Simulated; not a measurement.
A structure of ZrSe2 on GaSe (ZrSe2 octahedral (1T); the planes next to the gap being Se below and Se above; layers strained to one cell) off equilibrium:

```xyz
7
Lattice="3.7709 0.0000 0.0000 -1.8855 3.2657 0.0000 0.0000 0.0000 29.0600" Properties=species:S:1:pos:R:3 pbc="T T T"
Se     1.8855     1.0886     9.0000
Ga     0.0000     2.1771    10.1700
Ga     0.0000     2.1771    12.6300
Se     1.8855     1.0886    13.8000
Se     1.8855     1.0886    16.9000
Zr     0.0000     2.1771    18.4800
Se     0.0000     0.0000    20.0600
```

These are PBE (plane waves to 420 eV, PAW) values and carry that method's errors. No spin–orbit coupling. Its k-point mesh 9×9×1, Fermi–Dirac width 0.01 eV. A dipole correction is on.

Task: What forces act on the atoms (eV/Å, in the order given)?

Result: 
```
atom     Fx     Fy      Fz
----  -----  -----  ------
Se1   0.000  0.000  -0.169
Ga2   0.000  0.000   0.094
Ga3   0.000  0.000  -0.267
Se4   0.000  0.000  -0.322
Se5   0.000  0.000   0.463
Zr6   0.000  0.000   0.023
Se7   0.000  0.000   0.178
```
